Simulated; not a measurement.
Base system: BeTe in the zinc blende structure (space group F-43m, No. 216).

```xyz
2
Lattice="0.0000 2.8318 2.8318 2.8318 0.0000 2.8318 2.8318 2.8318 0.0000" Properties=species:S:1:pos:R:3 pbc="T T T"
Be     0.0000     0.0000     0.0000
Te     1.4159     1.4159     1.4159
```

Cartesian axes are those of the cell as printed.

Computed with Kohn–Sham DFT with the PBE functional, run with PAW and 420 eV plane waves, no SOC.

Strains are applied to the cell and any free atomic positions relax; under biaxial strain the out-of-plane vector relaxes too.

One change was made to it. Results:

The band gap shrinks by 0.053 eV, from 2.03 eV to 1.97 eV; the valence-band top at Γ (three highest levels, from the VBM) goes from 0.00, 0.00, 0.00 eV to 0.00, -0.05, -0.05 eV; the energy grows by 0.4 meV/atom.

**Question.** What was done to the base?
(A) biaxial strain −1.50 %, plane normal [001], relaxed out of plane
(B) biaxial strain +2.50 %, plane normal [001], relaxed out of plane
(C) biaxial strain +0.50 %, plane normal [001], relaxed out of plane

**Answer.** C, biaxial strain +0.50 %, plane normal [001], relaxed out of plane. For comparison, the band gap in the other runs: biaxial strain −1.50 %, plane normal [001], relaxed out of plane gives 1.87 eV; biaxial strain +2.50 %, plane normal [001], relaxed out of plane gives 1.78 eV.

Spin-orbit coupling, missing from the scalar runs, can matter with Te. No phonon test of stability was made.
